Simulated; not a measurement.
End structure of Al on the 1x1 (10-10) surface of wurtzite GaN (cut with top plane Ga + N), one in a 2x1 cell, started at the site 'hollow Ga-Ga-N-N':

Host crystal: wurtzite GaN, with a band gap (PBE, scalar-relativistic without spin-orbit coupling).

```
CELL_PARAMETERS angstrom
      6.43695     0.00000     0.00000
      0.00000     5.24310     0.00000
      0.00000     0.00000    28.50000
ATOMIC_POSITIONS crystal
  Ga 0.25000 0.02811 0.34683
  Ga 0.75000 0.02811 0.34683
  N  0.25000 0.37330 0.33765
  N  0.75000 0.37330 0.33765
  Ga 0.00000 0.49269 0.36591
  Ga 0.50000 0.49269 0.36591
  N  0.00000 0.86834 0.36879
  N  0.50000 0.86834 0.36879
  Ga 0.00000 0.00004 0.43656
  Ga 0.50000 0.00004 0.43656
  N  0.00000 0.37432 0.43473
  N  0.50000 0.37432 0.43473
  Ga 0.25000 0.49484 0.46645
  Ga 0.75000 0.49484 0.46645
  N  0.25000 0.87236 0.46737
  N  0.75000 0.87236 0.46737
  Ga 0.24998 0.99654 0.53297
  Ga 0.74993 0.99668 0.53335
  N  0.24995 0.37244 0.53220
  N  0.74993 0.37377 0.53266
  Ga 0.00283 0.49705 0.56440
  Ga 0.49704 0.49707 0.56441
  N  0.00178 0.87331 0.56524
  N  0.49815 0.87332 0.56527
  Ga 0.99636 0.99351 0.63164
  Ga 0.50345 0.99355 0.63171
  N  0.00299 0.37068 0.63049
  N  0.49682 0.37074 0.63051
  Ga 0.24988 0.49099 0.66882
  Ga 0.74990 0.52283 0.65169
  N  0.24990 0.87161 0.66568
  N  0.74996 0.87083 0.66206
  Al 0.24939 0.06960 0.72118
```

Slab: 33 atoms, 9.3 Å thick at the start under the adsorbate (thin: gaps and levels are the slab's own); k 3x4x1, smearing 0.01 eV, dipole-corrected; 16 atoms held, the rest relaxed; no symmetry held; spin-polarised, ending with about 1.0 μB a cell; orders that need a larger cell were not tried, no spin-orbit, no U, no dispersion correction. At the end it is bonded to Ga + N. In PBE it is, or lies within 0.03 eV of, the lowest of the starts that converged.

A negative adsorption energy means that the adsorbate is more stable on the surface than in its reference.

Question: Predict the adsorption energy against an atom of fcc Al from PBE run with an electronic-structure code.

Answer: 0.45 eV

Question: What is the computed change of the step from the bottom to the top vacuum level, against the clean slab (PBE)?

Answer: -0.087 eV
